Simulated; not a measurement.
System: BaS3 (P-42₁m, No. 113). Method: r²SCAN (plane waves, PAW).

Numerical settings: plane-wave cutoff 560 eV, 6×6×8 k mesh (along the axes of the cell as run), Fermi–Dirac smearing 0.01 eV, scalar-relativistic PAW data made under PBE.

Cell (measured lattice):

```cif
data_Ba2S6
_chemical_formula_sum 'Ba2 S6'
_space_group_name_H-M_alt 'P-421m'
_space_group_IT_number 113
_space_group_name_Hall 'P -4 2ab'
_cell_length_a 6.87100
_cell_length_b 6.87100
_cell_length_c 4.16810
_cell_angle_alpha 90.000
_cell_angle_beta 90.000
_cell_angle_gamma 90.000
loop_
_atom_site_label
_atom_site_type_symbol
_atom_site_symmetry_multiplicity
_atom_site_Wyckoff_symbol
_atom_site_fract_x
_atom_site_fract_y
_atom_site_fract_z
_atom_site_occupancy
Ba1 Ba 2 a 0.00000 0.00000 0.00000 1
S1 S 2 c 0.00000 0.50000 0.20600 1
S2 S 4 e 0.17970 0.32030 0.47600 1
```

Question: What does this level give for the band gap and smallest direct gap on the k points sampled?

Answer: 
- band gap = 1.78 eV
- smallest direct gap on the k points sampled = 1.79 eV

Note: cell and atoms aren't relaxed at this level (largest force component 0.05 eV/Å, pressure 0.9 GPa).

Spin–orbit coupling is not included.

The computed numbers hold no vibrational or temperature effects.
